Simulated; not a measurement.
Results of PBEsol (plane waves, PAW) for BaFI (P4/nmm, No. 129).

Settings: plane-wave cutoff 520 eV, 8×8×4 k mesh (along the axes of the cell as run), Fermi–Dirac smearing 0.01 eV, scalar-relativistic PAW data made under PBE.

Cell (measured lattice):

```
CELL_PARAMETERS angstrom
      4.65400     0.00000     0.00000
      0.00000     4.65400     0.00000
      0.00000     0.00000     7.96200
ATOMIC_POSITIONS crystal
  Ba 0.50000 0.00000 0.17040
  Ba 0.00000 0.50000 0.82960
  I  0.50000 0.00000 0.65220
  I  0.00000 0.50000 0.34780
  F  0.00000 0.00000 0.00000
  F  0.50000 0.50000 0.00000
```

### Question
Estimate the band gap that the calculation returns.

### Answer

band gap: 3.85 eV

Note: cell and atoms aren't relaxed at this level (largest force component 0.12 eV/Å, pressure -1.2 GPa).

Spin–orbit coupling is not included.

The result took about 70 core-seconds (a rough figure).
